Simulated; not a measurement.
Worked example: self-consistent single point of Fe₃Si (I4mm, 4 atoms in the cell) in the unnamed code.

Method: PBEsol, default PAW files made with PBE (plane waves; the unnamed code).

The change in words: lattice scaled by 0.98; basis.ecutwfc: 30.9 Ry → 41.5 Ry. Reference geometry:
```
Fe3Si
1.0
    0.00000     2.79963     2.79963
    2.79963     0.00000     2.79963
    2.79963     2.79963     0.00000
Fe Si
3 1
Cartesian
  4.19944   4.19944   4.19944
  1.39981   1.39981   1.39981
  2.79963   2.79963   2.84963
  0.00000   0.00000   0.00000
```
Moments meant for the start (each program seeds them in its own way; μB, in the order of the atoms Fe Fe Fe Si): 4.0 4.0 4.0 0.0.

Reference input (self-consistent single point, DFT, PBEsol, plane waves, default PAW files made with PBE): basis.ecutwfc = 30.9 Ry; kpoints.mp_grid.grid = 6 6 6; hamiltonian.xc = pbesol; hamiltonian.pseudopotentials = {kind: paw} (the program's default PAW files); magnetization.spin_polarized = true; scf.occupations.method = gaussian; scf.occupations.width = 0.0073 Ry. This run's input differs from it in these lines:

Unnamed-code input:
```diff
@@ -3,12 +3,12 @@
   lattice:
-    - [0.00000000, 2.79962700, 2.79962700]
-    - [2.79962700, 0.00000000, 2.79962700]
-    - [2.79962700, 2.79962700, 0.00000000]
+    - [0.00000000, 2.74363400, 2.74363400]
+    - [2.74363400, 0.00000000, 2.74363400]
+    - [2.74363400, 2.74363400, 0.00000000]
   atoms:
-    - { symbol: Fe, position_ang: [4.19944050, 4.19944050, 4.19944050], spin: 4.0 }
-    - { symbol: Fe, position_ang: [1.39981350, 1.39981350, 1.39981350], spin: 4.0 }
-    - { symbol: Fe, position_ang: [2.79962700, 2.79962700, 2.84962834], spin: 4.0 }
+    - { symbol: Fe, position_ang: [4.11545100, 4.11545100, 4.11545100], spin: 4.0 }
+    - { symbol: Fe, position_ang: [1.37181700, 1.37181700, 1.37181700], spin: 4.0 }
+    - { symbol: Fe, position_ang: [2.74363400, 2.74363400, 2.79263530], spin: 4.0 }
     - { symbol: Si, position_ang: [0.00000000, 0.00000000, 0.00000000] }
 basis:
-  ecutwfc: 30.9 Ry
+  ecutwfc: 41.5 Ry
 kpoints:
```

Output, abridged:

```
SCF iter   1: F=—  HF=-13970.741202 eV  |F-HF|=—  |Δ(HF+E_count)|=         —  Δρ=2.77e-1 (↑2.77e-1 ↓1.49e-1)  dr2=6.12e0  dr2_m=1.66e1  M=5.278 μB ∫|m|=5.517 μB  β_m=0.30  ethr=3.10e-3  ⟨swp⟩=6.3  Hψ=8970  notcnv=0  defer=6
Mixer restart at iter 1: flushing history
all-band conjugate gradients solve this SCF's bands
preconditioner: auto → Kerker (q_TF=auto, 2.835 Å⁻¹)
   [... lines left out ...]
SCF iter  13: F=—  HF=-13969.573403 eV  |F-HF|=—  |Δ(HF+E_count)|=   2.96e-8  Δρ=8.75e-6 (↑8.75e-6 ↓4.98e-6)  dr2=3.28e-8  dr2_m=5.45e-9  M=4.433 μB ∫|m|=4.727 μB  β_m=0.97  ethr=7.44e-10  ⟨swp⟩=2.1  Hψ=2893  notcnv=0  defer=244
SCF iter  14: F=-13969.573403 eV  HF=-13969.573403 eV  |F-HF|=3.25e-8  |Δ(HF+E_count)|=   1.05e-9  Δρ=6.06e-6 (↑3.66e-6 ↓6.06e-6)  dr2=3.36e-8  dr2_m=1.37e-9  M=4.433 μB ∫|m|=4.727 μB  ethr=6.30e-11  ⟨swp⟩=7.7  Hψ=9553  notcnv=0
SCF 1 converged in 14 iterations: F = -13969.573403 eV  dr2 = 3.36e-8
Magnetization: 4.4330 μB (28.2165 up, 23.7835 down)
Absolute magnetization: 4.7276 μB (∫|ρ↑−ρ↓|, with the PAW one-centre terms)
Spin contamination: 0.0672 ħ² per cell (⟨S²⟩ above its minimum at these occupations)
Per-site moments (μB) at R_I (Å): [(1.0516120209312876, 0.9685940194207032), (1.0516120209312874, 0.9685940194207038), (2.404455958880548, 0.9685940194207032), (-0.03745876083988516, 0.9801234063582697)]
Free energy (F): -13969.573403 eV
Internal energy: -13969.553499 eV  (E = F + TS)
E sigma→0 (E₀):  -13969.563451 eV
Entropy (-TS):   -0.019905 eV (-4.976 meV/atom)
Fermi energy:    19.442455 eV
--- Forces (eV/Å), atoms counted from 1 ---
  atom   1  Fe     0.00000000    -0.00000000     0.20982126
  atom   2  Fe    -0.00000000     0.00000000     0.20982126
   [... lines left out ...]
  atom   4  Si     0.00000000     0.00000000     0.11275228
--- Stress (GPa, compression-positive) ---
        5.365202       0.000000      -0.000000
        0.000000       5.365202      -0.000000
       -0.000000      -0.000000       5.258661
  P = ⅓ Tr σ = 5.3297 GPa (53.297 kbar)
  The stress holds the Pulay correction. Without it, at fixed plane waves, as pw.x and ABINIT print it: P = 5.3027 GPa
```

The run converged in 14 iterations. Against the reference run the free energy goes down by 8.2 meV/atom, the pressure goes from -7.99 to 5.33 GPa, the largest force goes from 0.458 to 0.532 eV/Å and the size of the net moment goes from 1.25 to 1.11 μB/atom.

The starting cell comes from a database of computed structures (which also holds hypothetical and non-ambient phases and stackings), without a prior relaxation at this level. Its lattice was rescaled by up to half a per cent. One atom was moved a little off its site on purpose. For this run, on top of that: lattice scaled by 0.98. The magnetic order is the one reached from the typed start; others were not searched systematically. The unnamed code's pressure includes its estimate of the finite-basis (Pulay) stress.
